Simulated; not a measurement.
Start of a relaxation of Cd(Te,S) alloy cell Cd8S3Te5 (zinc blende start), prepared with a machine-learned potential:

```xyz
16
Lattice="-0.0009 6.3789 6.3789 6.3780 0.0000 6.3780 6.3780 6.3780 0.0000" Properties=species:S:1:pos:R:3 pbc="T T T"
Cd     0.1469    -0.1177    -0.1177
Cd     3.3067     3.0421    -0.1177
Cd     3.3067    -0.1177     3.0421
Cd     6.3894     3.1776     3.1776
Cd    -0.1092     3.2982     3.2982
Cd     3.1721     6.3949     3.4383
Cd     3.1721     3.4383     6.3949
Cd     6.1287     6.3949     6.3949
Te     1.5393     1.6497     1.6497
Te     4.7204     4.8466     1.5910
Te     4.7204     1.5910     4.8466
Te     7.9761     4.8466     4.8466
S      1.5955     4.7274     4.7274
S      4.8396     7.9715     4.7274
S      4.8396     4.7274     7.9715
Te     8.0312     7.9139     7.9139
```

Method: PBE (plane waves to 420 eV, PAW). No spin–orbit coupling. Its k-point mesh 4×4×4, Fermi–Dirac width 0.01 eV.

Held fixed: nothing of the cell; free forces relaxed under 0.03 eV/Å.

### Question
What does it relax into, and how much energy is released?

### Answer
The energy falls by 0.125 eV, and the end has space group R3m, which the start had and the run cannot lower.

```xyz
16
Lattice="-0.0090 6.3665 6.3665 6.3575 0.0000 6.3575 6.3575 6.3575 0.0000" Properties=species:S:1:pos:R:3 pbc="T T T"
Cd     0.1183    -0.1053    -0.1053
Cd     3.2840     3.0604    -0.1053
Cd     3.2840    -0.1053     3.0604
Cd     6.3592     3.1771     3.1771
Cd    -0.0873     3.2660     3.2660
Cd     3.1634     6.3729     3.3856
Cd     3.1634     3.3856     6.3729
Cd     6.1506     6.3729     6.3729
Te     1.5732     1.6056     1.6056
Te     4.7390     4.7972     1.5874
Te     4.7390     1.5874     4.7972
Te     7.9488     4.7972     4.7972
S      1.5893     4.7635     4.7635
S      4.7728     7.9470     4.7635
S      4.7728     4.7635     7.9470
Te     7.9594     7.9343     7.9343
```
